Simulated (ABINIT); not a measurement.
**Worked example: self-consistent single point of Ba (Im-3m, 1 atom in the cell) in ABINIT**

Computed with PBE, norm-conserving pseudopotentials (PseudoDojo nc-sr-05 PBE standard) (plane waves; ABINIT).

Input as run:

```
# Ba, PseudoDojo nc-sr-05 PBE standard
pp_dirpath "./"
pseudos "Ba.upf"
acell 3*1.0
rprim
        -4.7194965099    4.7194965099    4.7194965099
         4.7194965099   -4.7194965099    4.7194965099
         4.7194965099    4.7194965099   -4.7194965099
natom 1
ntypat 1
znucl 56
typat 1
xcart    0.0000000000    0.0000000000    0.0000000000
ecut 28
ixc 11
occopt 7
tsmear 0.1 eV
nband 10
kptopt 1
ngkpt 7 7 7
nshiftk 1
shiftk 0 0 0
nstep 60
tolvrs 1.0e-12
prtwf 0
prtden 0
```

Output, abridged:

```
 Symmetries : space group Im -3 m (#229); Bravais cI (body-center cubic)

 -outvars: echo values of preprocessed input variables --------
            acell      1.0000000000E+00  1.0000000000E+00  1.0000000000E+00 Bohr
             ecut      2.80000000E+01 Hartree
              ixc          11
         kptrlatt        7    0    0      0    7    0      0    0    7
          kptrlen      5.72208542E+01
            natom           1
            nband          10
            ngfft          40      40      40
             nkpt          20
            nstep          60
             nsym          48
           ntypat           1
           occopt           7
            rprim     -4.7194965099E+00  4.7194965099E+00  4.7194965099E+00
                       4.7194965099E+00 -4.7194965099E+00  4.7194965099E+00
                       4.7194965099E+00  4.7194965099E+00 -4.7194965099E+00
          spgroup         229
           tolvrs      1.00000000E-12
           tsmear      3.67493254E-03 Hartree
            typat      1
            znucl       56.00000

== DATASET  1 ==================================================================

 Exchange-correlation functional for the present dataset will be:
  GGA: Perdew-Burke-Ernzerhof functional - ixc=11
 Citation for XC functional:
  J.P.Perdew, K.Burke, M.Ernzerhof, PRL 77, 3865 (1996)

 Real(R)+Recip(G) space primitive vectors, cartesian coordinates (Bohr,Bohr^-1):
 R(1)= -4.7194965  4.7194965  4.7194965  G(1)=  0.0000000  0.1059435  0.1059435
 R(2)=  4.7194965 -4.7194965  4.7194965  G(2)=  0.1059435  0.0000000  0.1059435
 R(3)=  4.7194965  4.7194965 -4.7194965  G(3)=  0.1059435  0.1059435  0.0000000
 Unit cell volume ucvol=  4.2048160E+02 bohr^3
 Angles (23,13,12)=  1.09471221E+02  1.09471221E+02  1.09471221E+02 degrees

 getcut: wavevector=  0.0000  0.0000  0.0000  ngfft=  40  40  40
         ecut(hartree)=     28.000   => boxcut(ratio)=   2.05556

12 -101130 3 -1 1950                          pspcod,pspxc,lmax,lloc,mmax
     nproj     2     2     2     2

   2.31706831E+02                                ecore*ucvol(ha*bohr**3)

_setup2: Arith. and geom. avg. npw (full set) are    2975.204    2975.194

--- !BeginCycle
solver: {iscf: 7, nstep: 60, nline: 4, wfoptalg: 0, }
tolerances: {tolvrs: 1.00E-12, }
...

     iter   Etot(hartree)      deltaE(h)  residm     vres2
 ETOT  1  -27.990440018947    -2.799E+01 2.549E-02 7.397E-01
 ETOT  2  -27.998317449055    -7.877E-03 2.283E-03 8.203E-02
 ETOT  3  -27.998337132206    -1.968E-05 7.006E-04 5.766E-03
 ETOT  4  -27.998339036262    -1.904E-06 6.424E-04 2.779E-04
 ETOT  5  -27.998339245361    -2.091E-07 2.012E-04 4.735E-06
 ETOT  6  -27.998339272605    -2.724E-08 1.197E-04 1.077E-07
 ETOT  7  -27.998339276746    -4.141E-09 1.873E-04 9.137E-09
 ETOT  8  -27.998339277405    -6.596E-10 1.419E-04 3.621E-09
 ETOT  9  -27.998339277515    -1.096E-10 1.812E-04 9.637E-11
 ETOT 10  -27.998339277531    -1.634E-11 1.685E-04 1.470E-12
 ETOT 11  -27.998339277535    -3.372E-12 1.399E-04 3.487E-12
 ETOT 12  -27.998339277536    -1.631E-12 1.461E-04 1.014E-13

 At SCF step   12       vres2   =  1.01E-13 < tolvrs=  1.00E-12 =>converged.

 Cartesian components of stress tensor (hartree/bohr^3)
  sigma(1 1)= -6.77344522E-06  sigma(3 2)=  0.00000000E+00
  sigma(2 2)= -6.77344522E-06  sigma(3 1)=  0.00000000E+00
  sigma(3 3)= -6.77344522E-06  sigma(2 1)=  0.00000000E+00

 ----iterations are completed or convergence reached----

 reduced coordinates (array xred) for    1 atoms
       0.000000000000      0.000000000000      0.000000000000
 cartesian forces (eV/Angstrom) at end:
    1     -0.00000000000000    -0.00000000000000    -0.00000000000000
 frms,max,avg= 0.0000000E+00 0.0000000E+00   0.000E+00  0.000E+00  0.000E+00 e/A
 length scales=  1.000000000000  1.000000000000  1.000000000000 bohr
              =  0.529177208590  0.529177208590  0.529177208590 angstroms
 Fermi (or HOMO) energy (hartree) =   0.16167   Average Vxc (hartree)=  -0.27897
 Eigenvalues (hartree) for nkpt=  20  k points:
 kpt#   1, nband= 10, wtk=  0.00292, kpt=  0.0000  0.0000  0.0000 (reduced coord)
  -0.89700   -0.34336   -0.34336   -0.34336    0.06288    0.23195    0.23195    0.23195
   0.28413    0.28413
      occupation numbers for kpt#   1
   2.00000    2.00000    2.00000    2.00000    2.00000    0.00000    0.00000    0.00000
   0.00000    0.00000
 prteigrs : prtvol=0 or 1, do not print more k-points.

--- !EnergyTerms
comment             : Components of total free energy in Hartree
kinetic             :  6.48266520545541E+00
hartree             :  4.25954453682404E+00
xc                  : -6.53007988296686E+00
Ewald energy        : -1.92776572769721E+01
psp_core            :  5.51051056275357E-01
local_psp           : -1.73512096813287E+01
non_local_psp       :  3.86771903970406E+00
internal            : -2.79979670030088E+01
'-kT*entropy'       : -3.72274527445948E-04
total_energy        : -2.79983392775363E+01
total_energy_eV     : -7.61873557523555E+02
band_energy         : -3.62270858788921E+00
...

-Cartesian components of stress tensor (GPa)         [Pressure=  1.9928E-01 GPa]
- sigma(1 1)= -1.99281605E-01  sigma(3 2)=  0.00000000E+00
- sigma(2 2)= -1.99281605E-01  sigma(3 1)=  0.00000000E+00
- sigma(3 3)= -1.99281605E-01  sigma(2 1)=  0.00000000E+00

 Calculation completed.
```

The run converged in 12 iterations.

The starting cell has typed, rounded lattice constants, without a prior relaxation at this level. Its lattice was rescaled by up to half a per cent.

Cost on one core of a shared machine: roughly 40 s.
